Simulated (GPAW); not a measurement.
## Several settings converged on Ru (P-3m1, 2 atoms in the cell)

```
Ru
1.0
    1.35093    -2.33989     0.00000
    1.35093     2.33989     0.00000
    0.00000     0.00000     4.26716
Ru
2
Direct
  0.33333   0.66667   0.26172
  0.66667   0.33333   0.75000
```

Base method: PBE, GPAW PAW datasets PBE (gpaw-data 1.0.1) (plane waves; GPAW 25.7.0).

Base settings: mode = pw; ecut = 550 eV; xc = PBE; kpts = 7 7 4; mesh shift (steps) = 0 0 0; occupations.name = fermi-dirac; occupations.width = 0.1 eV; nbands = -6; convergence.density = 1e-05 e/electron; symmetry.symmorphic = false.

The count of work is k-points × plane waves × bands × iterations; it is no time. Core times come from one kind of shared machine, to one figure; runs under 30 s give none.

**The k-point mesh**

Only quantities that move along the ladder and can be compared are tabulated.

```csv
kpts,free energy less the last step's (meV/atom),pressure (GPa),largest difference of a force vector from the last step's (eV/Å),count of work / last
2 2 2,1027.75,18.95,0.202,0.015
3 3 2,444.35,15.03,0.341,0.020
4 4 2,-186.09,2.30,0.079,0.027
6 6 4,27.08,7.01,0.140,0.073
7 7 4,20.26,6.67,0.128,0.10
9 9 5,-11.42,5.90,0.011,0.14
11 11 6,3.43,6.18,0.007,0.27
18 18 10,0.00,6.12,0.000,1.0
```

Coarsest kpts that holds the pressure within 1 GPa of the last step, with all finer ones: 6 6 4, at 0.073 of the last step's count of work; the step before is off by 3.8 GPa.

Coarsest kpts that holds the free energy within 5 meV/atom: not settled: the last two steps still differ by 3.4 meV/atom, over half the tolerance, so the ladder does not show it.

**The k-point mesh at a smearing width of 0.05 eV**

In this ladder: occupations.width = 0.05 eV.

Only quantities that move along the ladder and can be compared are tabulated.

| kpts | free energy less the last step's (meV/atom) | pressure (GPa) | largest difference of a force vector from the last step's (eV/Å) | count of work / last | core time / last (rough) |
|---|---|---|---|---|---|
| 5 5 3 | -8.60 | 5.07 | 0.078 | 0.015 | – |
| 7 7 4 | 26.79 | 6.49 | 0.149 | 0.030 | – |
| 10 10 6 | 7.99 | 6.08 | 0.059 | 0.066 | 0.09 |
| 15 15 9 | -2.20 | 5.91 | 0.038 | 0.21 | 0.1 |
| 18 18 10 | -0.16 | 5.93 | 0.028 | 0.34 | 0.4 |
| 27 27 15 | 0.00 | 5.96 | 0.000 | 1.0 | 1 |

Coarsest kpts that holds the pressure within 0.1 GPa of the last step, with all finer ones: 15 15 9, at 0.21 of the last step's count of work and about 0.1 of the last step's time; the step before is off by 0.12 GPa.

Coarsest kpts that holds the forces within 0.02 eV/Å: not settled: the last two steps still differ by 0.028 eV/Å, over half the tolerance, so the ladder does not show it.

Coarsest kpts that holds the free energy within 2 meV/atom of the last step, with all finer ones: 18 18 10, at 0.34 of the last step's count of work and about 0.4 of the last step's time; the step before is off by 2.2 meV/atom.

**The width of Gaussian smearing**

In this ladder: kpts = 12 12 7; occupations.name = methfessel-paxton; occupations.order = 0.

Narrow widths need finer meshes than wide ones, so the last steps can hold mesh noise.

Only quantities that move along the ladder and can be compared are tabulated; pressure and forces are left out, as mesh noise rules them at narrow widths.

```tsv
occupations.width	free energy less the last step's (meV/atom)	energy extrapolated to zero width less the last step's (meV/atom)
1 eV	-218.38	22.92
0.5 eV	-47.52	2.25
0.3 eV	-15.48	-0.41
0.1 eV	0.00	0.00
```

Widest occupations.width that holds the energy extrapolated to zero width within 1 meV/atom of the last step, with all finer ones: 0.3 eV; the step before is off by 2.2 meV/atom.

Widest occupations.width that holds the free energy within 5 meV/atom: not settled: the last two steps still differ by 15 meV/atom, over half the tolerance, so the ladder does not show it.

The extrapolation to zero width removes most of the smearing's effect on the energy.

On the base run: the starting cell has typed, rounded lattice constants, without a prior relaxation at this level. Its lattice was rescaled by up to half a per cent. One atom was moved a little off its site on purpose. Spin polarisation is off. In the base run, with a pressure of about 7 GPa the cell is away from its equilibrium volume at this level. Without a gap this mesh is coarse (it stands for a supercell whose shortest vector is 17 Å).

Left out of this page: 2 runs of the series outside the window shown, repeating another row's setting, or not comparable.
